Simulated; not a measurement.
From total energies to the order of phases: HfO2 with one Mg and one O vacancy

Cells of 16 cation and 32 anion sites of HfO2, atoms and cell relaxed at PBE from the phase named, static lattice at 0 K. Energies are per cation site over the monoclinic cell of the same make-up. Metal guests replace cations. A vacancy empties an O site next to the guests. Only one of the two kinds of O site was tried in each phase, and the other could shift these energies. These are ordered model cells; other placings weren't searched. The tetragonal start left its phase on relaxing and isn't shown.

Plane-wave PAW runs of the program, PBE at 420 eV, r2SCAN at 500 eV on the PBE geometry, without spin–orbit coupling or a Hubbard term. No spin polarisation.

```json
[
 {"phase": "monoclinic", "total energy of the cell, PBE (eV)": "-255417.649", "volume (Å³)": "565.6", "highest filled to lowest empty level, PBE (eV)": "3.61", "space group at the end": "P1"},
 {"phase": "polar orthorhombic", "total energy of the cell, PBE (eV)": "-255416.446", "volume (Å³)": "549.5", "highest filled to lowest empty level, PBE (eV)": "3.72", "space group at the end": "P1"},
 {"phase": "antipolar orthorhombic", "total energy of the cell, PBE (eV)": "-255416.469", "volume (Å³)": "544.6", "highest filled to lowest empty level, PBE (eV)": "3.75", "space group at the end": "P1"}
]
```

Problem. Give each phase's energy per cation site against the monoclinic cell, and name the lowest of the phases shown.

Solution. 
- polar orthorhombic: (-255416.446 − (-255417.649)) eV / 16 = +75 meV
- antipolar orthorhombic: (-255416.469 − (-255417.649)) eV / 16 = +74 meV

The monoclinic cell is the lowest of those shown, at 0 K; surfaces, strain and heat, which films add, aren't in these numbers. On the same geometries r2SCAN gives +61 meV (polar orthorhombic), +55 meV (antipolar orthorhombic).
